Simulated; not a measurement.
Levels about the gap of amorphous Si₂₄O₄₈Co (73 atoms in a cell of 1137 Å³, 2.19 g/cm³; zone centre alone, so wide bands show as single levels with stretches between that a denser mesh fills), at the geometry that PBE relaxed, where it gives 0.0 GPa on a denser mesh. The participation number counts the atoms over which a state spreads; weights are charges in smoothed Voronoi cells. The levels come from a single point, so bond lengths are those of that geometry. Method of the levels: PBE, scalar-relativistic without spin-orbit coupling. Sampling: the zone centre alone; Fermi-Dirac width 0.01 eV; collinear spin, started from moments on atoms; no Hubbard U, moments started parallel, and no other order was tried (at the end a net moment of 3.0 μB). In the spin-polarised cell the level spacing at the Fermi energy can part levels of unlike spin. At PBE the levels at both edges of the gap are localised (band-tail or defect states), and the nearest spread-out levels lie 5.4 eV apart at the zone centre.

It comes from a melt-quench run on a machine-learned potential (CHGNet), relaxed afterwards by DFT. O atoms were pushed apart under 1.9 Å during the dynamics, to hinder bonds among them. The hot cell started wider than the set density and was brought back towards it in steps. It is the lowest in DFT energy of 2 quenches. It is a model cell: composition and starting density were chosen by hand, and all elements were melted together. No dispersion term was used. Its density started from a set value of 2.27 and ended at 2.19 g/cm³. The quench (nominally 480 K/ps over its main leg) was far faster than any real one, so the model tends to hold more defects than a real film. A cell of this size samples the disorder only roughly. Volume and shape were free in the relaxation.

```json
[
 {"E - E(highest filled), eV": "-1.18", "filling": "filled", "spin": "up", "participation number": "3.0", "largest on": "Si, 3 neighbours", "weight Co": "0.06", "weight O": "0.36", "weight Si": "0.58"},
 {"E - E(highest filled), eV": "-1.11", "filling": "filled", "spin": "up", "participation number": "1.2", "largest on": "Co, 2 neighbours", "weight Co": "0.89", "weight O": "0.08", "weight Si": "0.02"},
 {"E - E(highest filled), eV": "-1.04", "filling": "filled", "spin": "up", "participation number": "1.6", "largest on": "Co, 2 neighbours", "weight Co": "0.80", "weight O": "0.16", "weight Si": "0.04"},
 {"E - E(highest filled), eV": "-0.96", "filling": "filled", "spin": "up", "participation number": "1.4", "largest on": "Co, 2 neighbours", "weight Co": "0.85", "weight O": "0.14", "weight Si": "0.02"},
 {"E - E(highest filled), eV": "-0.22", "filling": "filled", "spin": "dn", "participation number": "1.4", "largest on": "Co, 2 neighbours", "weight Co": "0.83", "weight O": "0.15", "weight Si": "0.02"},
 {"E - E(highest filled), eV": "-0.11", "filling": "filled", "spin": "dn", "participation number": "1.2", "largest on": "Co, 2 neighbours", "weight Co": "0.92", "weight O": "0.07", "weight Si": "0.01"},
 {"E - E(highest filled), eV": "0.00", "filling": "filled", "spin": "dn", "participation number": "1.2", "largest on": "Co, 2 neighbours", "weight Co": "0.90", "weight O": "0.09", "weight Si": "0.01"},
 {"E - E(highest filled), eV": "0.68", "filling": "empty", "spin": "dn", "participation number": "3.0", "largest on": "Si, 3 neighbours", "weight Co": "0.01", "weight O": "0.38", "weight Si": "0.60"},
 {"E - E(highest filled), eV": "1.06", "filling": "empty", "spin": "dn", "participation number": "1.3", "largest on": "Co, 2 neighbours", "weight Co": "0.88", "weight O": "0.10", "weight Si": "0.02"},
 {"E - E(highest filled), eV": "1.16", "filling": "empty", "spin": "dn", "participation number": "1.3", "largest on": "Co, 2 neighbours", "weight Co": "0.88", "weight O": "0.11", "weight Si": "0.02"},
 {"E - E(highest filled), eV": "1.96", "filling": "empty", "spin": "up", "participation number": "39.8", "largest on": "Co, 2 neighbours", "weight Co": "0.09", "weight O": "0.66", "weight Si": "0.25"},
 {"E - E(highest filled), eV": "2.15", "filling": "empty", "spin": "dn", "participation number": "40.6", "largest on": "Co, 2 neighbours", "weight Co": "0.09", "weight O": "0.62", "weight Si": "0.29"},
 {"E - E(highest filled), eV": "3.24", "filling": "empty", "spin": "up", "participation number": "30.0", "largest on": "Co, 2 neighbours", "weight Co": "0.12", "weight O": "0.64", "weight Si": "0.25"},
 {"E - E(highest filled), eV": "3.34", "filling": "empty", "spin": "dn", "participation number": "38.3", "largest on": "Si, 4 neighbours", "weight Co": "0.06", "weight O": "0.65", "weight Si": "0.29"}
]
```

Most localised among these is the filled level at -0.11 eV, on a Co atom, which has 2 neighbours (O 1.77 Å, O 1.95 Å).
